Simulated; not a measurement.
Pressure series in SnO

Take SnO (space group Cmce, No. 64; a layered crystal, not the usual tetragonal litharge phase) as the base.

```yaml
crystal:
  lattice:
    - [2.25447, -2.58128, 0.00000]
    - [2.25447, 2.58128, 0.00000]
    - [0.00000, 0.00000, 12.14426]
  atoms:
    - { symbol: Sn, position: [0.07038, 0.92962, 0.00045] }
    - { symbol: Sn, position: [0.92962, 0.07038, 0.50045] }
    - { symbol: Sn, position: [0.43025, 0.56975, 0.22877] }
    - { symbol: Sn, position: [0.56975, 0.43025, 0.72877] }
    - { symbol: O, position: [0.47130, 0.52870, 0.05378] }
    - { symbol: O, position: [0.52870, 0.47130, 0.55378] }
    - { symbol: O, position: [0.02937, 0.97063, 0.17546] }
    - { symbol: O, position: [0.97063, 0.02937, 0.67546] }
```

Cell and atoms are relaxed at each pressure.

Level of theory: r2SCAN+rVV10 (PAW, spin-orbit coupling left out).

| change | smallest direct gap | band gap | density | gap character |
|---|---|---|---|---|
| base | 2.05 eV | 1.64 eV | 6.33 g/cm³ | – |
| pressure −1 GPa | 2.17 eV | 1.82 eV | 6.04 g/cm³ | indirect, Γ → k = (0, 0.400, 0) in the run's primitive reciprocal basis |
| pressure 0.3 GPa | 2.03 eV | 1.60 eV | 6.40 g/cm³ | indirect, Γ → Γ–S (75 % along) |
| pressure 0.7 GPa | 2.00 eV | 1.55 eV | 6.49 g/cm³ | indirect, Γ → Γ–S (75 % along) |
| pressure 1.5 GPa | 1.97 eV | 1.47 eV | 6.64 g/cm³ | indirect, Γ → Γ–S (75 % along) |
| pressure 3 GPa | 1.94 eV | 1.37 eV | 6.88 g/cm³ | indirect, Γ → Γ–S (75 % along) |
| pressure 5 GPa | 1.94 eV | 1.27 eV | 7.14 g/cm³ | indirect, Γ → Γ–S (75 % along) |
| pressure 7.5 GPa | 1.79 eV | 1.19 eV | 7.42 g/cm³ | indirect, Γ → Γ–S (75 % along) |
| pressure 10 GPa | 1.66 eV | 1.10 eV | 7.66 g/cm³ | indirect, Γ → Γ–S (62 % along) |

Load acts through the strain it causes; cell and atoms are relaxed under it. Whether these cells are dynamically stable was not tested. No other phases were tried under pressure. Labels are those of the standard path for the cell's own space group.
